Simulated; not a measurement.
Response to strain in WSi2

Base system: WSi2 (space group I4/mmm, No. 139).

```yaml
crystal:
  lattice:
    - [-1.61458, 1.61458, 3.93362]
    - [1.61458, -1.61458, 3.93362]
    - [1.61458, 1.61458, -3.93362]
  atoms:
    - { symbol: W, position: [0.00000, 0.00000, 0.00000] }
    - { symbol: Si, position: [0.33458, 0.33458, 0.00000] }
    - { symbol: Si, position: [0.66542, 0.66542, 0.00000] }
```

Cartesian axes are those of the cell as printed.

Strains are applied to the cell and any free atomic positions relax.

Level of theory: PBE (PAW; 420 eV plane waves; no spin-orbit coupling).

Notes on the quantities. energy relative to the base: free energy F; pressure: mean of the normal stresses, compression positive.

| case | energy relative to the base | pressure | shortest interatomic distance |
|---|---|---|---|
| base | 0 meV/atom | 0.0 GPa | 2.603 Å |
| isotropic strain +0.75 % | +4.6 meV/atom | -4.7 GPa | 2.616 Å |
| uniaxial strain ε_yy = −4.14 % | +33 meV/atom | 9.9 GPa | 2.590 Å |
| uniaxial strain ε_zz = −2.53 % | +16 meV/atom | 6.7 GPa | 2.542 Å |
| tensor shear ε_xz = +4.00 % | +54 meV/atom | 1.5 GPa | 2.564 Å |

Without a gap, meshes like the base's 20×20×20 leave anisotropic stresses uncertain by several tenths of a GPa, and small strain energies with them. Whether these cells are dynamically stable was not tested. All final runs are without spin polarisation.
